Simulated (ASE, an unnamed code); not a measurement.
One thermal frame of SnTe, cell Sn32Te32, first heated far above this temperature, then brought to it [in the CHGNet run: it was liquid; mean temperature 1179 K (target 1150 K); density 5.28 g/cm³, volume +23 % from the start crystal's], 1150 K, computed in the unnamed code (plane waves, PAW) at several levels on the same positions and k-sampling (one point, (1/4, 1/4, 1/4)); no spin polarisation or spin-orbit coupling.

Warnings of the r2SCAN run: gemm arenas ram narrowed. 

The frame comes from MD with CHGNet (ASE). The base level is PBE, large-core Te (cutoff 420 eV), whose static pressure on this k-sampling is 0.8 GPa. On the run's last frame a denser k-mesh moved the forces by 0.038 eV/Å rms, the static pressure by 0.02 GPa and the free energy by 1 meV/atom, which is about how far such values are converged. CHGNet's forces on these frames are only 0.66 times the DFT ones, so the liquid's structure can differ from that of DFT's own dynamics at this temperature. That check is the base level's. Differences between levels on one k-sampling err less than the absolute values. The r2SCAN run treats more of Te's electrons as valence (960 in the cell against the base's 640), so its differences hold the change of core as well as that of functional. Cutoffs of the other levels: 500 eV for r2SCAN, the files' default (420 eV for most) otherwise. Volume per atom 38.70 Å³.

```
level               static pressure less the base's (GPa)  rms force change from the base (eV/Å)                    cost
------------------  -------------------------------------  -------------------------------------  ----------------------
PBE, large-core Te                                      0                                      0                  (base)
r2SCAN                                                [?]                                    [?]  roughly 8 core-minutes
```

Task: Complete the blanks.

Result: 
- r2SCAN, static pressure less the base's (GPa): -0.7
- r2SCAN, rms force change from the base (eV/Å): 0.09

The unnamed code is a quantum-chemistry and plane-wave program.
